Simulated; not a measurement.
Take PbF$_{2}$ in the fluorite structure (space group Fm-3m, No. 225; a = 6.0007 Å) as the base. Axes: x, y, z lie along the cube axes.

Calculations: Kohn–Sham DFT with the PBE functional, run with PAW and 420 eV plane waves, spin-orbit coupling left out.

Base values:

```
Item                  Result
-------------------  -------
Band gap             4.42 eV
Smallest direct gap  4.56 eV
```

Now apply this change: the cell is compressed by 2.50 % along z with no lateral relaxation, atoms relaxed at fixed cell.

**Question.** Predict the new band gap, smallest direct gap and stress.

**Answer.** The band gap shrinks by 0.10 eV, from 4.42 eV to 4.32 eV; the smallest direct gap falls by 0.02 eV (4.56 eV → 4.54 eV); the stress (xx, yy, zz, yz, xz, xy; compression positive) amounts to (1.33, 1.33, 2.66, 0.00, 0.00, 0.00) GPa.

Spin-orbit coupling, missing from the scalar runs, can matter with Pb. The cells carry an imposed strain or load. Stability against distortions was not tested.
